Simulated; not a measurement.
# How far PBE and r2SCAN part for MoSi2, Mo → Nb

The reference is MoSi2 (space group I4/mmm, No. 139; a = 3.217 Å, c = 7.873 Å).

(Cell as relaxed with PBE.)

Levels (PAW): PBE (420 eV, scalar-relativistic without spin-orbit coupling); r2SCAN (500 eV, without spin-orbit coupling).

Each level relaxes its own structure.

```
base                      PBE    r2SCAN
-------------------  --------  --------
volume per atom      13.58 Å³  13.36 Å³
lattice parameter a   3.217 Å   3.202 Å
band gap                 zero      zero
```

Now apply this change: full substitution Mo → Nb, then cell and atoms are relaxed.

```csv
quantity,PBE,r2SCAN
c/a ratio,2.515,[?]
shortest interatomic distance,2.684 Å,[?]
```

Problem. What does r2SCAN give?

Solution. 
- c/a ratio, r2SCAN: 2.510
- shortest interatomic distance, r2SCAN: 2.671 Å

PBE's c/a ratio lies 0.005 above r2SCAN's; PBE's shortest interatomic distance lies 0.0122 Å above r2SCAN's (0.5 %). Neither level is exact; r2SCAN is the comparison here, not a measurement.

No phonon test of stability was made. As relaxed here, NbSi2 is a hypothetical phase, not in the database extracts checked. The final runs are not spin-polarised. An odd electron count without spin: NbSi2.
